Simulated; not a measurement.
Consider this model of amorphous Si48N68H2 on silicon (001). Atoms 1 to 56 are the crystal's; the lateral cell is the crystal's, and c was relaxed.

```yaml
crystal:
  lattice:
    - [10.93973, 0.00000, 0.00000]
    - [0.00000, 10.93973, 0.00000]
    - [0.00000, 0.00000, 21.57880]
  atoms:
    - { symbol: Si, position: [0.97826, 0.27258, 0.02277] }
    - { symbol: Si, position: [0.32421, 0.96624, 0.99140] }
    - { symbol: Si, position: [0.98012, 0.70665, 0.00608] }
    - { symbol: Si, position: [0.31328, 0.50406, 0.97070] }
    - { symbol: Si, position: [0.74846, 0.26497, 0.03453] }
    - { symbol: Si, position: [0.81703, 0.08789, 0.96800] }
    - { symbol: Si, position: [0.45920, 0.73213, 0.90962] }
    - { symbol: Si, position: [0.68862, 0.45001, 0.98650] }
    - { symbol: Si, position: [0.14222, 0.38816, 0.06836] }
    - { symbol: Si, position: [0.38765, 0.16786, 0.03866] }
    - { symbol: Si, position: [0.12938, 0.86913, 0.05186] }
    - { symbol: Si, position: [0.33749, 0.58330, 0.10405] }
    - { symbol: Si, position: [0.66239, 0.59512, 0.05904] }
    - { symbol: Si, position: [0.91401, 0.12337, 0.09554] }
    - { symbol: Si, position: [0.66065, 0.81663, 0.06090] }
    - { symbol: Si, position: [0.86993, 0.62042, 0.08839] }
    - { symbol: Si, position: [0.03832, 0.97953, 0.13936] }
    - { symbol: Si, position: [0.26546, 0.24938, 0.12307] }
    - { symbol: Si, position: [0.00212, 0.48497, 0.13408] }
    - { symbol: Si, position: [0.22782, 0.75161, 0.13591] }
    - { symbol: Si, position: [0.50985, 0.95042, 0.11242] }
    - { symbol: Si, position: [0.75737, 0.23638, 0.14266] }
    - { symbol: Si, position: [0.52699, 0.51594, 0.13700] }
    - { symbol: Si, position: [0.77835, 0.76854, 0.14786] }
    - { symbol: Si, position: [0.15953, 0.11891, 0.19580] }
    - { symbol: Si, position: [0.38637, 0.37114, 0.19133] }
    - { symbol: Si, position: [0.11121, 0.61398, 0.19962] }
    - { symbol: Si, position: [0.38241, 0.86395, 0.19291] }
    - { symbol: Si, position: [0.61496, 0.09923, 0.18426] }
    - { symbol: Si, position: [0.87909, 0.36834, 0.19870] }
    - { symbol: Si, position: [0.63595, 0.64614, 0.20397] }
    - { symbol: Si, position: [0.89610, 0.88826, 0.21232] }
    - { symbol: Si, position: [0.02094, 0.24484, 0.25233] }
    - { symbol: Si, position: [0.26694, 0.98525, 0.26565] }
    - { symbol: Si, position: [0.99410, 0.73376, 0.26968] }
    - { symbol: Si, position: [0.25427, 0.49780, 0.25894] }
    - { symbol: Si, position: [0.48754, 0.21834, 0.25323] }
    - { symbol: Si, position: [0.74363, 0.01219, 0.26207] }
    - { symbol: Si, position: [0.49911, 0.75080, 0.26673] }
    - { symbol: Si, position: [0.75487, 0.50158, 0.25572] }
    - { symbol: Si, position: [0.11112, 0.37920, 0.32430] }
    - { symbol: Si, position: [0.38433, 0.10472, 0.33869] }
    - { symbol: Si, position: [0.15776, 0.82346, 0.32175] }
    - { symbol: Si, position: [0.33296, 0.66177, 0.32199] }
    - { symbol: Si, position: [0.60511, 0.37462, 0.29601] }
    - { symbol: Si, position: [0.88274, 0.14861, 0.31543] }
    - { symbol: Si, position: [0.61949, 0.88356, 0.32795] }
    - { symbol: Si, position: [0.88773, 0.58340, 0.33021] }
    - { symbol: Si, position: [0.03053, 0.94045, 0.39731] }
    - { symbol: Si, position: [0.29725, 0.24546, 0.41110] }
    - { symbol: Si, position: [0.08513, 0.58754, 0.41198] }
    - { symbol: Si, position: [0.31699, 0.58118, 0.46264] }
    - { symbol: Si, position: [0.46974, 0.94535, 0.40466] }
    - { symbol: Si, position: [0.76117, 0.30703, 0.35885] }
    - { symbol: Si, position: [0.49407, 0.46371, 0.37691] }
    - { symbol: Si, position: [0.75280, 0.86987, 0.41211] }
    - { symbol: Si, position: [0.55317, 0.70628, 0.62056] }
    - { symbol: Si, position: [0.17818, 0.02254, 0.81015] }
    - { symbol: Si, position: [0.32425, 0.28789, 0.69354] }
    - { symbol: Si, position: [0.87467, 0.56498, 0.89193] }
    - { symbol: Si, position: [0.79931, 0.07668, 0.43036] }
    - { symbol: Si, position: [0.76129, 0.47145, 0.43098] }
    - { symbol: Si, position: [0.03045, 0.50782, 0.76967] }
    - { symbol: Si, position: [0.38387, 0.11357, 0.77496] }
    - { symbol: Si, position: [0.50084, 0.39324, 0.48314] }
    - { symbol: Si, position: [0.07441, 0.21741, 0.61092] }
    - { symbol: Si, position: [0.33059, 0.88954, 0.85518] }
    - { symbol: Si, position: [0.12255, 0.01901, 0.67246] }
    - { symbol: Si, position: [0.83159, 0.98131, 0.85284] }
    - { symbol: Si, position: [0.28099, 0.64138, 0.78687] }
    - { symbol: Si, position: [0.57976, 0.96988, 0.79004] }
    - { symbol: Si, position: [0.36914, 0.49342, 0.59637] }
    - { symbol: Si, position: [0.70491, 0.81720, 0.69614] }
    - { symbol: Si, position: [0.38839, 0.78444, 0.54517] }
    - { symbol: Si, position: [0.40797, 0.39044, 0.80923] }
    - { symbol: Si, position: [0.12238, 0.68572, 0.92576] }
    - { symbol: Si, position: [0.69093, 0.45504, 0.81063] }
    - { symbol: Si, position: [0.56199, 0.01791, 0.65689] }
    - { symbol: Si, position: [0.72239, 0.25871, 0.49553] }
    - { symbol: Si, position: [0.84009, 0.06586, 0.66967] }
    - { symbol: Si, position: [0.51773, 0.45909, 0.92274] }
    - { symbol: Si, position: [0.92423, 0.41518, 0.56022] }
    - { symbol: Si, position: [0.15289, 0.33901, 0.47478] }
    - { symbol: Si, position: [0.31459, 0.02082, 0.60159] }
    - { symbol: Si, position: [0.03794, 0.70147, 0.71410] }
    - { symbol: Si, position: [0.50217, 0.24307, 0.59725] }
    - { symbol: Si, position: [0.80030, 0.54783, 0.67803] }
    - { symbol: Si, position: [0.31628, 0.24000, 0.90593] }
    - { symbol: Si, position: [0.15459, 0.44224, 0.87081] }
    - { symbol: Si, position: [0.94753, 0.87292, 0.75124] }
    - { symbol: Si, position: [0.05571, 0.15811, 0.87976] }
    - { symbol: Si, position: [0.61488, 0.86307, 0.49309] }
    - { symbol: Si, position: [0.71554, 0.01243, 0.55147] }
    - { symbol: Si, position: [0.72034, 0.74766, 0.82955] }
    - { symbol: Si, position: [0.54522, 0.43091, 0.68392] }
    - { symbol: Si, position: [0.74304, 0.80901, 0.95395] }
    - { symbol: Si, position: [0.12045, 0.37150, 0.69116] }
    - { symbol: Si, position: [0.74706, 0.31547, 0.67761] }
    - { symbol: Si, position: [0.27011, 0.89138, 0.46432] }
    - { symbol: Si, position: [0.14778, 0.54180, 0.62115] }
    - { symbol: Si, position: [0.81717, 0.29785, 0.90941] }
    - { symbol: Si, position: [0.27833, 0.76285, 0.67407] }
    - { symbol: Si, position: [0.79265, 0.17808, 0.79650] }
    - { symbol: Si, position: [0.91940, 0.69877, 0.45513] }
    - { symbol: N, position: [0.46004, 0.08963, 0.60770] }
    - { symbol: N, position: [0.92657, 0.58562, 0.72081] }
    - { symbol: N, position: [0.79845, 0.07947, 0.04461] }
    - { symbol: N, position: [0.40172, 0.49773, 0.51719] }
    - { symbol: N, position: [0.95462, 0.19470, 0.94606] }
    - { symbol: N, position: [0.43979, 0.98613, 0.82640] }
    - { symbol: N, position: [0.12270, 0.64110, 0.77555] }
    - { symbol: N, position: [0.81321, 0.39609, 0.50036] }
    - { symbol: N, position: [0.38171, 0.37259, 0.93953] }
    - { symbol: N, position: [0.57302, 0.28156, 0.52662] }
    - { symbol: N, position: [0.37410, 0.86172, 0.93668] }
    - { symbol: N, position: [0.86651, 0.69994, 0.94215] }
    - { symbol: N, position: [0.91775, 0.11781, 0.83780] }
    - { symbol: N, position: [0.52587, 0.06013, 0.73015] }
    - { symbol: N, position: [0.17545, 0.50285, 0.46169] }
    - { symbol: N, position: [0.93378, 0.07285, 0.38371] }
    - { symbol: N, position: [0.83552, 0.41292, 0.63158] }
    - { symbol: N, position: [0.60277, 0.29561, 0.65230] }
    - { symbol: N, position: [0.71791, 0.20903, 0.95246] }
    - { symbol: N, position: [0.54292, 0.45433, 0.84215] }
    - { symbol: N, position: [0.86748, 0.83992, 0.82154] }
    - { symbol: N, position: [0.33125, 0.93302, 0.53609] }
    - { symbol: N, position: [0.38446, 0.73079, 0.61860] }
    - { symbol: N, position: [0.54574, 0.75253, 0.53824] }
    - { symbol: N, position: [0.91161, 0.83880, 0.41735] }
    - { symbol: N, position: [0.25014, 0.92274, 0.66155] }
    - { symbol: N, position: [0.58586, 0.86239, 0.65043] }
    - { symbol: N, position: [0.62656, 0.76941, 0.89883] }
    - { symbol: N, position: [0.83321, 0.91891, 0.69957] }
    - { symbol: N, position: [0.71449, 0.20947, 0.41849] }
    - { symbol: N, position: [0.80962, 0.95152, 0.93061] }
    - { symbol: N, position: [0.20226, 0.12602, 0.62125] }
    - { symbol: N, position: [0.00124, 0.48730, 0.85009] }
    - { symbol: N, position: [0.42887, 0.39263, 0.73178] }
    - { symbol: N, position: [0.04647, 0.30356, 0.54168] }
    - { symbol: N, position: [0.77148, 0.32007, 0.83170] }
    - { symbol: N, position: [0.44036, 0.59532, 0.95012] }
    - { symbol: N, position: [0.36481, 0.73208, 0.84116] }
    - { symbol: N, position: [0.15073, 0.30098, 0.39219] }
    - { symbol: N, position: [0.79837, 0.11705, 0.51174] }
    - { symbol: N, position: [0.50969, 0.54615, 0.63366] }
    - { symbol: N, position: [0.07156, 0.98009, 0.74997] }
    - { symbol: N, position: [0.82133, 0.60899, 0.40520] }
    - { symbol: N, position: [0.70752, 0.06891, 0.62459] }
    - { symbol: N, position: [0.01473, 0.54255, 0.57343] }
    - { symbol: N, position: [0.71660, 0.67636, 0.65766] }
    - { symbol: N, position: [0.39011, 0.23706, 0.83321] }
    - { symbol: N, position: [0.60426, 0.47630, 0.43821] }
    - { symbol: N, position: [0.26860, 0.49268, 0.04793] }
    - { symbol: N, position: [0.76475, 0.59199, 0.83312] }
    - { symbol: N, position: [0.81138, 0.19544, 0.71770] }
    - { symbol: N, position: [0.17968, 0.53632, 0.93372] }
    - { symbol: N, position: [0.14068, 0.96194, 0.44952] }
    - { symbol: N, position: [0.42275, 0.34233, 0.41692] }
    - { symbol: N, position: [0.98544, 0.08635, 0.63890] }
    - { symbol: N, position: [0.70620, 0.04988, 0.81766] }
    - { symbol: N, position: [0.01918, 0.49724, 0.35313] }
    - { symbol: N, position: [0.16050, 0.28493, 0.88656] }
    - { symbol: N, position: [0.29725, 0.73226, 0.48458] }
    - { symbol: N, position: [0.69464, 0.44938, 0.72625] }
    - { symbol: N, position: [0.38904, 0.58483, 0.38851] }
    - { symbol: N, position: [0.63729, 0.81665, 0.77132] }
    - { symbol: N, position: [0.27814, 0.48421, 0.81925] }
    - { symbol: N, position: [0.37510, 0.33256, 0.61508] }
    - { symbol: N, position: [0.13896, 0.69229, 0.65173] }
    - { symbol: N, position: [0.41886, 0.01269, 0.05349] }
    - { symbol: N, position: [0.31984, 0.12569, 0.96525] }
    - { symbol: N, position: [0.82193, 0.44605, 0.93764] }
    - { symbol: H, position: [0.99427, 0.62434, 0.55223] }
    - { symbol: H, position: [0.50077, 0.24370, 0.03277] }
```

The numbers are results of PBE, scalar-relativistic without spin-orbit coupling (plane waves to 420 eV, PAW), not measurements.

The film was packed at random, melted and quenched on the CHGNet potential while the crystal's atoms were held, annealed with the faces free, and all was then relaxed with DFT. N atoms were pushed apart under 1.9 Å during the dynamics, to hinder bonds among them. The hot cell started wider than the set density and was brought back towards it in steps. It is the lowest in DFT energy of 4 quenches. It is a model cell: composition and starting density were chosen by hand. No dispersion term was used.

Bonds are counted up to Si-Si 2.60 Å, Si-N 2.18 Å, Si-H 1.70 Å, N-N 1.70 Å, N-H 1.22 Å, H-H 0.90 Å. Two cations that share two anions don't count as bonded, nor two that share one unless they lie closer than Si-Si 2.38 Å.

Which bonds join crystal and film, and how many per nm² of interface (two interfaces a cell)?

Si-N: 48 (20.1 per nm²), Si-Si: 8 (3.3 per nm²), Si-H: 1 (0.4 per nm²).

Give the coordination and bond lengths of the film's atoms.


The mean coordination of Si by anions is 3.25 (1 with 0, 3 with 1, 4 with 2, 16 with 3, 23 with 4, 1 with 5); 28 close contacts or bonds to cations besides and the mean coordination of N comes out as 3.01 (1 with 2, 65 with 3, 2 with 4). The mean coordination of H comes out as 1.00 (2 with 1), the mean Si-N bond comes out as 1.780 Å (spread 0.057 Å) and the mean Si-Si bond comes out as 2.417 Å (spread 0.085 Å). The bond angle at Si is mean 108.8°, spread 14.5° and the bond angle at N comes out as mean 116.3°, spread 16.5°.
